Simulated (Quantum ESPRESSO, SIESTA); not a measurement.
**Equation of state of zinc-blende BN (space group 216): energy against volume (SIESTA, LDA)**

```
CELL_PARAMETERS angstrom
      0.00000     1.73720     1.73720
      1.73720     0.00000     1.73720
      1.73720     1.73720     0.00000
ATOMIC_POSITIONS crystal
  B  0.00000 0.00000 0.00000
  N  0.75000 0.75000 0.75000
```

Method: LDA PW92, numerical atomic orbitals DZP, PseudoDojo LDA standard norm-conserving potentials (rewritten from UPF to PSML) (SIESTA 5.4.2). Settings: XC.functional = LDA; XC.authors = PW92; potentials = PseudoDojo LDA standard; PAO.BasisSize = DZP; PAO.EnergyShift = 0.01 Ry; MeshCutoff = 455 Ry; kgrid.MonkhorstPack = 16 16 16; OccupationFunction = FD; ElectronicTemperature = 0.01 eV; MaxSCFIterations = 150; SCF.Mixer.Method = Pulay; SCF.Mixer.Weight = 0.25; SCF.Mixer.History = 8; SCF.DM.Tolerance = 1.0E-05. The cell above is the first row's. The rows scale it uniformly. In all rows fractional positions and the k mesh are held. E is the free energy at the stated smearing, counted from the lowest row.

```csv
V (Å^3/atom),E (meV/atom)
5.243,67.49
5.357,39.78
5.471,19.81
5.585,6.95
5.699,0.55
5.812,0.00
5.926,4.79
6.040,14.48
6.154,?
```

### Question
Fit E against V with the third-order Birch-Murnaghan form, a cubic in V^(-2/3), and predict the withheld value at V = 6.154.

### Answer
With u = V^(-2/3) - 0.316, the rows have u = 0.015345, 0.010627, 0.006074, 0.001676, -0.002575, -0.006650, -0.010631, -0.014485. Least squares gives E = 3.718 + 1656.20·u + 164314·u² - 91036·u³. Residuals (row less fit): -0.004, 0.014, -0.009, -0.005, 0.006, 0.003, -0.001, 0.000; standard error 0.010 (degrees of freedom: 4). Its minimum lies at u = -0.005019, so V0 = (0.310981)^(-3/2) = 5.766. There d²E/du² = 331400 and d³E/du³ = -546200, so B0 = (4/9) × 5.766^(-7/3) × 331400 × 0.160218 = 396 GPa (the last factor turns the table's units into GPa), and B0' = 4 + (2/3) × 0.310981 × (-546200)/331400 = 3.7. The program's pressures in the fitted runs (not shown) pass through zero at V = 5.77, 0.00 % from this V0. At the withheld row, u = -0.018220, so E = 3.718 + 1656.20 × (-0.018220) + 164314 × (-0.018220)² - 91036 × (-0.018220)³ = 28.640 meV/atom. The calculation gives 28.58 meV/atom, 0.060 meV/atom below the prediction (0.1 % of the range of E in the table). The row lies outside the fitted rows, so this is an extrapolation. From the scatter of the fitted rows alone, a prediction at this place has a standard error of 0.024 meV/atom, so the miss is 2.6 times that. Part of the miss comes from the rounding of the volumes in the table, which this standard error doesn't fully capture.

Carrying the step between the two nearest rows on in a straight line would have given 24.17, off by 4.41; series whose last step already gives the withheld value aren't shown. The scan was laid around a cell of about the measured size, scaled by a guess for this functional. The runs keep the symmetry of the cell, so they don't test it for distortions. A plane-wave scan with LDA in the PZ parametrization (Quantum ESPRESSO, GBRV) gives V0 = 5.76 Å^3/atom and B0 = 401 GPa; a Birch-Murnaghan fit to all rows here lies 0.1 % from it in V0 and -1 % in B0; the two differ in basis, potentials and LDA parametrization, and may differ in mesh. Values carry the incompleteness of an atom-centred basis. Cutoffs and mesh are single choices, not tested for convergence of this quantity. Series with a scatter that would blur these digits, or in which a gap closes, are not shown. Nor are scans whose minimum lies at an end fitted in this form.
